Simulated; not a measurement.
## How far PBE and r2SCAN part for InP, uniaxial stress, 1 GPa tension along x

Start from InP in the zinc blende structure (space group F-43m, No. 216; a = 5.960 Å). Axes: x, y, z lie along the cube axes.

(Cell as relaxed with PBE.)

Levels (PAW): PBE (420 eV, scalar-relativistic without spin-orbit coupling); r2SCAN (500 eV, no SOC).

Each level relaxes its own structure.

```tsv
base	PBE	r2SCAN
volume per atom	26.46 Å³	25.76 Å³
lattice parameter a	5.960 Å	5.907 Å
band gap	0.44 eV	1.03 eV
```

The change: uniaxial stress, 1 GPa tension along x; all other stress components relax to zero.

| quantity | PBE | r2SCAN |
|---|---|---|
| band gap | 0.37 eV | ___ |
| volume per atom | 26.60 Å³ | ___ |

Question: What does r2SCAN give?

Answer: 
- band gap, r2SCAN: 0.96 eV
- volume per atom, r2SCAN: 25.89 Å³

PBE's band gap lies 0.59 eV below r2SCAN's; PBE's volume per atom lies 0.716 Å³ above r2SCAN's (2.8 %). Neither level is exact; r2SCAN is the comparison here, not a measurement.

Load acts through the strain it causes; cell and atoms are relaxed under it. Beyond what the load breaks, stability against distortions was not tested.
